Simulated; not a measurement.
The reference is RuSi in the CsCl type structure (space group Pm-3m, No. 221; a = 2.910 Å; a cell from a computed database, its experimental status unchecked). Axes: x, y, z lie along the cube axes.

Method: plane-wave PAW DFT at the PBEsol level (unnamed code 420 eV), spin-orbit coupling left out.

Perturbation: a free-standing slab of 4 layers (8 atoms, 2 a layer) is cut normal to [110], with 15 Å of vacuum and the in-plane cell held at bulk.

### Question
How does this affect the change of the spacing d23 from its bulk value of 2.058 Å, change of the spacing d12 from its bulk value of 2.058 Å and excess energy per area of both faces?

### Answer
The change of the spacing d23 from its bulk value of 2.058 Å comes out as -0.7 %; the change of the spacing d12 from its bulk value of 2.058 Å is -1.3 %; the excess energy per area of both faces (slab less bulk energy over the cell's area: twice a surface energy) amounts to 3.9 J/m² (uncertain by up to 0.1 J/m²).

The excess energy carries the mismatch between the slab's and the bulk's meshes. No phonon test of stability was made. The final runs are not spin-polarised.
